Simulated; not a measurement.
Hf_Si (beta Si3N4 host)

Computed with PBE, PAW (plane waves to 420 eV). The supercell holds 84 host sites (1×1×3 repeats of an orthorhombic cell twice the size of the hexagonal unit cell), with a 2×2×2 shifted k-point sampling for the final energies. Site at the start: the Si(1,4-fold) site. Charged cells carry a point-charge image correction with potential alignment at far atoms. Dielectric constants: PBE linear response of the host. Host gap at this level: 4.25 eV. Finite-size and sampling errors can reach tenths of an eV here. The semilocal functional narrows the gap, so deep levels can fall outside it. Spin–orbit coupling is left out, which matters for these heavy elements. Each state is the lowest found from its start.

Formation energies E_f are given with the Fermi level at the valence-band maximum. Chemical conditions: N-rich (Δμ(Si) = -2.47 eV, Δμ(Hf) = -3.51 eV, bounded by Hf3N4 (I-43d); only phases computed here count, gases as isolated molecules at 0 K); Si-rich (Δμ(Si) = 0.00 eV, Δμ(Hf) = -1.63 eV, bounded by HfSi (Pnma); only phases computed here count, gases as isolated molecules at 0 K). Reference phases: Hf: hcp Hf, Si: silicon.

| charge | moment (μB) | largest move off a lattice site (Å) | image correction with alignment (eV) | E_f, N-rich (eV) | E_f, Si-rich (eV) |
|---|---|---|---|---|---|
| +1* | 1.0 | 0.30 | – | – | – |
| 0 | not spin-polarised | 0.29 | 0.00 | 1.73 | 2.32 |
| −1 | 1.0 | 0.33 | -0.14 | 5.60 | 6.18 |

* At this level the carrier isn't localised at the defect: at charge +1 holes occupy the valence band. Such a state is shallow or no state of the defect, and this cell gives it no level.

Transition levels above the valence-band maximum: ε(0/−1) = 3.86 eV. On the lower envelope of the bound states, inside the gap: (0/−1) at 3.86 eV.

Flagged in the runs: a doubtful potential alignment, a host whose relaxation on this sampling wasn't shown to rest, a strain field that reaches the edge of the cell.

All states together cost around 110 core-minutes (rough).
